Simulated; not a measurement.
A periodic model of molten Si₂₄O₄₉H₂: The frame is taken from the liquid, at a set temperature of 3200 K (mean kinetic temperature of the stretch 3275 K), run with the CHGNet potential and a short-range wall. O atoms were pushed apart under 1.9 Å during the dynamics, to hinder bonds among them. The volume is set by the preparation, not predicted. It is a model cell: composition and starting density were chosen by hand, and all elements were melted together. The stretch lasted under a few ps.

```xyz
75
Lattice="10.2902 0.0000 0.0000 0.0000 10.2902 0.0000 0.0000 0.0000 10.2902" Properties=species:S:1:pos:R:3 pbc="T T T"
Si     4.0844     1.7128     9.1295
Si     1.7677     5.1992     9.2846
Si     9.7210     5.6413     5.8799
Si     6.0971     1.0289     0.7982
Si     4.7587     2.4580     6.1000
Si     6.7069     6.3540     0.7076
Si     0.6750     2.9973     7.6725
Si     4.5781     7.0757     8.9292
Si     1.1534     3.7797     1.6462
Si     7.3140     5.7235     3.7822
Si     7.1667     0.5483     4.5592
Si     0.6337     7.8096     2.8151
Si     2.5440     8.5689     7.0397
Si     9.6853     0.1214     3.2539
Si     2.0918     6.5862     5.0929
Si     9.0436     9.9786     0.1089
Si     1.5390     2.2238     4.3057
Si     5.3004     3.7073     1.0856
Si     3.3817     9.2603     2.2493
Si     4.0959     4.1842     4.1662
Si     6.2820     8.4984     2.7750
Si     1.0903     1.3873     9.6094
Si     7.1114     7.4340     6.2429
Si     9.4626     6.9446     0.1052
O      1.8993     7.0435     3.5838
O      1.5484     2.0361     0.6216
O      4.5184     4.4431     2.6954
O      8.1733     5.9471     0.1899
O      8.7314     8.4132     9.9268
O      8.6167     1.3089     3.8878
O      5.4578     6.4805     7.2163
O      0.6081     6.8289     5.7713
O      3.4460     6.1529     9.5057
O      6.9052     6.9400     2.2080
O     10.1737     8.9350     3.9806
O      5.2368     4.0702     5.3443
O      7.5421     4.4716     2.7681
O      4.2804     3.1482    10.1591
O      1.8146     3.3808     3.0803
O      2.7103     8.0967     5.4421
O      0.6380     0.9844     3.7710
O      7.1228     0.7166     6.6847
O      8.5196     6.4749     6.4878
O      6.3085     2.5203     1.2716
O      6.9229     8.7503     7.0466
O     10.2023     2.5315     8.8705
O     10.1255     7.1032     1.5955
O      0.4058     6.4294     9.3841
O      3.1720     2.4903     4.7536
O     10.0537     4.5946     1.8443
O      5.0587     0.4787     9.8632
O      5.9526     9.9784     1.5853
O      2.6868     1.0782     8.9867
O      0.3875     0.0066    10.0540
O      1.7168     4.8505     0.5233
O      9.8178     4.2926     7.0799
O      5.8231     7.5443    10.0681
O      4.5889     8.5033     3.2325
O      7.9300     0.9413     0.0146
O      9.0493     9.9528     1.8395
O      3.2539     5.5571     4.9213
O      5.4664     1.0574     4.7259
O      2.2830     4.1152     8.0478
O      7.0004     9.4699     3.8167
O      3.4924     0.5374     1.8513
O      1.8625     8.4969     1.7740
O      6.4842     6.8815     4.9028
O      9.0727     5.7392     4.1621
O      5.9920     4.8944     0.4874
O      3.4974     8.1450     8.3807
O      4.5875     2.4774     7.8158
O      1.0744     9.0512     7.3801
O      0.7811     2.3895     5.7168
H      7.5182    10.1601     6.9099
H      4.4870     6.3985     6.3891
```

Method: PBE, scalar-relativistic without spin-orbit coupling (plane waves to 420 eV, PAW). Sampling: the zone centre alone; Fermi-Dirac width 0.1 eV; no spin polarisation.

Question: What static pressure (without the ions' kinetic part) does the frame have on this sampling and cutoff?

Answer: -6.61 GPa

Question: List the forces that the calculation returns.

Answer: 
```json
[
 {"atom": "Si1", "Fx": "3.58", "Fy": "0.98", "Fz": "4.78"},
 {"atom": "Si2", "Fx": "1.75", "Fy": "3.88", "Fz": "0.37"},
 {"atom": "Si3", "Fx": "-1.84", "Fy": "-0.48", "Fz": "-0.52"},
 {"atom": "Si4", "Fx": "2.95", "Fy": "-3.41", "Fz": "-4.12"},
 {"atom": "Si5", "Fx": "1.28", "Fy": "-1.01", "Fz": "-2.09"},
 {"atom": "Si6", "Fx": "-0.49", "Fy": "-1.44", "Fz": "-4.25"},
 {"atom": "Si7", "Fx": "1.68", "Fy": "7.14", "Fz": "-10.52"},
 {"atom": "Si8", "Fx": "2.17", "Fy": "-0.18", "Fz": "-1.56"},
 {"atom": "Si9", "Fx": "-3.06", "Fy": "-0.57", "Fz": "-2.17"},
 {"atom": "Si10", "Fx": "4.57", "Fy": "-2.19", "Fz": "-0.49"},
 {"atom": "Si11", "Fx": "-1.01", "Fy": "4.69", "Fz": "5.34"},
 {"atom": "Si12", "Fx": "2.03", "Fy": "1.37", "Fz": "-0.32"},
 {"atom": "Si13", "Fx": "-2.44", "Fy": "0.48", "Fz": "1.68"},
 {"atom": "Si14", "Fx": "-0.60", "Fy": "-0.40", "Fz": "0.71"},
 {"atom": "Si15", "Fx": "-1.40", "Fy": "3.60", "Fz": "-1.43"},
 {"atom": "Si16", "Fx": "-0.57", "Fy": "1.34", "Fz": "1.77"},
 {"atom": "Si17", "Fx": "-0.29", "Fy": "0.57", "Fz": "-0.23"},
 {"atom": "Si18", "Fx": "-4.65", "Fy": "-1.84", "Fz": "1.31"},
 {"atom": "Si19", "Fx": "-1.68", "Fy": "2.01", "Fz": "-0.63"},
 {"atom": "Si20", "Fx": "-2.70", "Fy": "0.13", "Fz": "2.42"},
 {"atom": "Si21", "Fx": "-4.21", "Fy": "4.04", "Fz": "-1.77"},
 {"atom": "Si22", "Fx": "0.41", "Fy": "-1.78", "Fz": "0.86"},
 {"atom": "Si23", "Fx": "1.61", "Fy": "-1.20", "Fz": "4.63"},
 {"atom": "Si24", "Fx": "1.63", "Fy": "0.38", "Fz": "-0.64"},
 {"atom": "O25", "Fx": "-2.84", "Fy": "-1.17", "Fz": "-2.17"},
 {"atom": "O26", "Fx": "-0.38", "Fy": "5.22", "Fz": "4.52"},
 {"atom": "O27", "Fx": "0.89", "Fy": "-1.22", "Fz": "-3.18"},
 {"atom": "O28", "Fx": "0.22", "Fy": "0.79", "Fz": "-0.56"},
 {"atom": "O29", "Fx": "0.95", "Fy": "-0.05", "Fz": "0.59"},
 {"atom": "O30", "Fx": "-3.27", "Fy": "-2.84", "Fz": "1.16"},
 {"atom": "O31", "Fx": "-4.07", "Fy": "0.41", "Fz": "-0.63"},
 {"atom": "O32", "Fx": "0.95", "Fy": "-3.53", "Fz": "0.92"},
 {"atom": "O33", "Fx": "-2.16", "Fy": "-3.19", "Fz": "0.28"},
 {"atom": "O34", "Fx": "-1.02", "Fy": "3.56", "Fz": "3.29"},
 {"atom": "O35", "Fx": "0.12", "Fy": "-1.16", "Fz": "-2.75"},
 {"atom": "O36", "Fx": "-0.63", "Fy": "-3.41", "Fz": "1.33"},
 {"atom": "O37", "Fx": "-2.92", "Fy": "1.70", "Fz": "1.70"},
 {"atom": "O38", "Fx": "-0.20", "Fy": "-1.13", "Fz": "0.63"},
 {"atom": "O39", "Fx": "-0.01", "Fy": "-0.67", "Fz": "1.06"},
 {"atom": "O40", "Fx": "2.17", "Fy": "0.23", "Fz": "3.52"},
 {"atom": "O41", "Fx": "3.10", "Fy": "1.03", "Fz": "-1.21"},
 {"atom": "O42", "Fx": "0.68", "Fy": "2.62", "Fz": "-4.54"},
 {"atom": "O43", "Fx": "-3.52", "Fy": "2.01", "Fz": "1.53"},
 {"atom": "O44", "Fx": "0.60", "Fy": "-0.98", "Fz": "1.74"},
 {"atom": "O45", "Fx": "0.29", "Fy": "-1.87", "Fz": "-0.79"},
 {"atom": "O46", "Fx": "-0.29", "Fy": "-3.94", "Fz": "3.67"},
 {"atom": "O47", "Fx": "-0.73", "Fy": "0.85", "Fz": "0.92"},
 {"atom": "O48", "Fx": "1.12", "Fy": "-1.63", "Fz": "-0.95"},
 {"atom": "O49", "Fx": "3.18", "Fy": "1.69", "Fz": "1.12"},
 {"atom": "O50", "Fx": "1.15", "Fy": "-2.45", "Fz": "0.08"},
 {"atom": "O51", "Fx": "-0.45", "Fy": "3.78", "Fz": "-1.47"},
 {"atom": "O52", "Fx": "1.70", "Fy": "-4.51", "Fz": "3.34"},
 {"atom": "O53", "Fx": "-4.57", "Fy": "-0.74", "Fz": "-1.52"},
 {"atom": "O54", "Fx": "-2.28", "Fy": "-0.25", "Fz": "-1.23"},
 {"atom": "O55", "Fx": "1.65", "Fy": "-1.86", "Fz": "1.09"},
 {"atom": "O56", "Fx": "1.89", "Fy": "0.77", "Fz": "-1.59"},
 {"atom": "O57", "Fx": "-0.86", "Fy": "-2.44", "Fz": "-0.25"},
 {"atom": "O58", "Fx": "0.75", "Fy": "-0.73", "Fz": "-2.11"},
 {"atom": "O59", "Fx": "-1.06", "Fy": "-1.64", "Fz": "-0.18"},
 {"atom": "O60", "Fx": "1.13", "Fy": "-0.31", "Fz": "-0.47"},
 {"atom": "O61", "Fx": "2.11", "Fy": "-3.83", "Fz": "0.10"},
 {"atom": "O62", "Fx": "0.93", "Fy": "2.26", "Fz": "1.05"},
 {"atom": "O63", "Fx": "-4.04", "Fy": "-0.26", "Fz": "0.99"},
 {"atom": "O64", "Fx": "1.06", "Fy": "-3.08", "Fz": "0.06"},
 {"atom": "O65", "Fx": "-0.30", "Fy": "-2.90", "Fz": "1.23"},
 {"atom": "O66", "Fx": "2.31", "Fy": "2.14", "Fz": "1.19"},
 {"atom": "O67", "Fx": "0.06", "Fy": "-1.95", "Fz": "-4.96"},
 {"atom": "O68", "Fx": "-0.60", "Fy": "0.06", "Fz": "2.66"},
 {"atom": "O69", "Fx": "1.42", "Fy": "5.31", "Fz": "-1.28"},
 {"atom": "O70", "Fx": "-0.40", "Fy": "2.76", "Fz": "-3.15"},
 {"atom": "O71", "Fx": "0.96", "Fy": "0.25", "Fz": "-5.36"},
 {"atom": "O72", "Fx": "2.28", "Fy": "0.25", "Fz": "-0.24"},
 {"atom": "O73", "Fx": "0.08", "Fy": "0.98", "Fz": "3.78"},
 {"atom": "H74", "Fx": "0.15", "Fy": "-1.14", "Fz": "0.76"},
 {"atom": "H75", "Fx": "4.00", "Fy": "0.11", "Fz": "3.15"}
]
```
(forces in eV/Å)
